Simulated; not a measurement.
ZnSe under load (space group F-43m), PBE with spin-orbit coupling, rigid bands. Condition of this run: hydrostatic pressure of 3.2 GPa (compression positive) (the target of the relaxation). Band gap 1.42 eV, N_c = 9.54e17 cm⁻³ and N_v = 2.45e19 cm⁻³ at 300 K, conductivity masses of 0.117 mₑ (electrons) and 0.628 mₑ (holes). Take k_BT = 0.02585 eV.

Q: What built-in voltage has an abrupt junction with N_A = 1e17 and N_D = 1e17 cm⁻³, all dopants ionised?

A: V_bi = E_g/e − (k_BT/e) ln(N_c N_v/(N_A N_D)) = 1.42 − 0.02585 × 7.76 = 1.22 V, for the computed gap.

Q: Find the intrinsic carrier density and the intrinsic Fermi level.

A: n_i = √(N_c N_v) exp(−E_g/2k_BT) = 4.83e18 × exp(−27.46) = 5.7e6 cm⁻³. The level lies (k_BT/2) ln(N_v/N_c) = 42 meV from mid-gap (positive towards the conduction band). Each 0.1 eV added to the gap lowers n_i by a factor of 6.9.

Q: A film of it is 3 nm thick. Estimate the confinement energies in an infinite well.

A: ħ²π²/(2m t²) = 0.376 eV·nm²/(m/mₑ × t²) gives 357 meV for electrons and 66.5 meV for holes, so the gap would widen to about 1.84 eV. Finite barriers and nonparabolic bands lower this, and with several valleys or bands the heaviest mass along the normal sets the lowest level, not this average.

Rigid bands with the computed gap; masses take one relaxation time for all states. Geometry: cell and atoms relaxed with PBEsol.
